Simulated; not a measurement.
Results of HSE06-D3(BJ) (PAW) for NiAs-type CoSb.

Excerpt of the program's output:

```
Relaxation: its limit of steps is 80 (relax.max_steps)
Crystal: 4 atoms, lattice volume = 60.394 Å³
Basis set: ecut = 460 eV, 1385 PW (Γ), exchange–correlation on 54×54×72 points (8 copies of the dense FFT grid, shifted against one another)
Bands: 39, of which v1, the nominal top of the filled ones, is band 32 counted from 1 (31 counted from 0)
Symmetry: 24 space group operations
Space group: P63/mmc (ITA 194), of the structure as read, at distance tolerance 3.9e-5 Å
k-points: 48 of 486
SCF iter   1: F=—  HF=-23224.417080 eV  |F-HF|=—  |Δ(HF+E_count)|=         —  Δρ=7.07e-3  dr2=2.09e-2
SCF iter   2: F=—  HF=-23224.414866 eV  |F-HF|=—  |Δ(HF+E_count)|=   2.21e-3  Δρ=3.12e-3  dr2=5.42e-3
  ...
SCF 1 converged in 11 iterations: F = -23224.414196 eV  dr2 = 4.49e-12
Crystal: 4 atoms, lattice volume = 60.394 Å³
Initial density: handed on by an earlier stage of this run
Crystal: 4 atoms, lattice volume = 60.394 Å³
Crystal: 4 atoms, lattice volume = 60.394 Å³
SCF 4 converged in 7 iterations: F = -23228.204337 eV  dr2 = 1.79e-12
Crystal: 4 atoms, lattice volume = 60.394 Å³
Crystal: 4 atoms, lattice volume = 60.394 Å³
Crystal: 4 atoms, lattice volume = 60.394 Å³
SCF 7 converged in 3 iterations: F = -23228.204347 eV  dr2 = 2.86e-11
Crystal: 4 atoms, lattice volume = 60.394 Å³
SCF 8 converged in 6 iterations: F = -23228.204322 eV  dr2 = 1.25e-12
Crystal: 4 atoms, lattice volume = 60.394 Å³
SCF iter   1: F=—  HF=-23228.204322 eV  |F-HF|=—  |Δ(HF+E_count)|=         —  Δρ=1.86e-7  dr2=9.45e-12
SCF iter   2: F=-23228.204322 eV  HF=-23228.204322 eV  |F-HF|=7.28e-12  |Δ(HF+E_count)|=    0.00e0  Δρ=8.83e-8  dr2=2.16e-12
SCF 9 converged in 2 iterations: F = -23228.204322 eV  dr2 = 2.16e-12
Free energy (F): -23228.204322 eV
Internal energy: -23228.186699 eV  (E = F + TS)
E sigma→0 (E₀):  -23228.195510 eV
Fermi energy:    17.376239 eV
--- Forces (eV/Å), atoms counted from 1 ---
  atom   1  Co     0.00000000    -0.00000000     0.00000000
  atom   2  Co     0.00000000    -0.00000000     0.00000000
  atom   3  Sb     0.00000000    -0.00000000     0.00000000
  atom   4  Sb    -0.00000000    -0.00000000     0.00000000
--- Stress (GPa, compression-positive) ---
        4.547239      -0.000000       0.000000
       -0.000000       4.547239       0.000000
        0.000000       0.000000       4.562180
  P = ⅓ Tr σ = 4.5522 GPa (45.522 kbar)
```

Task: Write an input file that could have produced this run (the log leaves some choices open).

Result: One answer among several that fit: 
Input:
```yaml
crystal:
  lattice:
    - [1.8598027669, -3.2212728843, 0.0]
    - [1.8598027669, 3.2212728843, 0.0]
    - [0.0, 0.0, 5.0404511425]
  atoms:
    - { symbol: Co, position: [0.0, 0.0, 0.5] }
    - { symbol: Co, position: [0.0, 0.0, 0.0] }
    - { symbol: Sb, position: [0.3333333333, 0.6666666667, 0.25] }
    - { symbol: Sb, position: [0.6666666667, 0.3333333333, 0.75] }
basis:
  ecutwfc: 460
  ecutrho_ratio: 4
  xc_grid: 2
kpoints:
  mp_grid: { grid: [9, 9, 6] }
hamiltonian:
  xc: hse06
  dispersion: d3bj
  pseudopotentials: { kind: paw }
scf:
  occupations: { method: fermi_dirac, width: 0.05 }
output:
  forces: true
  stress: true
  eigenvalues: true
relax:
  f_tol: 0.01
  escape_saddle: false
  max_steps: 80
  cell: { stress_tol: 0.05, fix: [volume] }
```

The cell is one volume of an energy–volume scan, off the minimum.

The PAW data were made under PBE.

Note: the run has no spin polarisation, so it can have missed a magnetic state.

It cost around 17 core-minutes (rough) of CPU time.
